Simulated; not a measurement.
Model: cubic HfO2(111), 2x2 cell, 3 O-Hf-O trilayers, lowest trilayer fixed; cell 7.2 x 7.2 Å at 60°; two cation sites carry OH and two anion sites H; about 9 Å thick from the lowest oxygen to the oxygen of the upper OH, 12 atoms held. Level of theory: PBE-D3(BJ) (plane waves to 420 eV, PAW). Sampling: 2x2x1 k points. The slab states were run without spin polarisation. No spin-orbit coupling. A thicker slab, a larger cell or a denser mesh can move such energies by a tenth of an eV or more. All energies are electronic energies at 0 K, without vibrations. Each state was relaxed from one prepared geometry.

One TMG a cell is brought to cubic HfO2(111) with two OH and two H. Relaxed result near the molecule:

```csv
atom,x (Å),y (Å),z (Å)
O(0),1.718,1.016,8.334
O(2),3.001,4.354,8.784
O(3),0.168,3.997,8.417
Hf(6),1.781,2.942,7.774
O(36),3.827,0.138,9.788
H(37),3.367,0.757,10.377
O(38),5.084,3.493,10.031
H(39),5.782,4.055,10.415
H(40),5.378,0.670,9.661
H(41),3.632,4.120,9.521
Ga(a0),4.131,3.009,12.046
C(a1),2.214,2.766,11.486
H(a2),1.773,3.717,11.158
H(a3),1.995,2.009,10.715
H(a4),1.656,2.438,12.376
C(a5),5.234,1.451,12.587
H(a6),4.873,0.488,12.205
H(a7),6.270,1.590,12.250
H(a8),5.254,1.388,13.685
C(a9),4.620,4.815,12.721
H(a10),5.708,4.979,12.699
H(a11),4.132,5.615,12.147
H(a12),4.302,4.932,13.768
```

**Question.** What is the adsorption energy against the free TMG and the slab before, and how much of it is dispersion?

**Answer.** -0.84 eV (negative: bound); the D3 term gives -0.66 eV of it. Bonds to the surface: O(38)-Ga(a0) 2.28 Å.

Here TMG is trimethylgallium. The cubic phase is not the stable one at low temperature (that is monoclinic); the slab is cut from it, its cell and bottom layer are held, and the free layers may rumple.
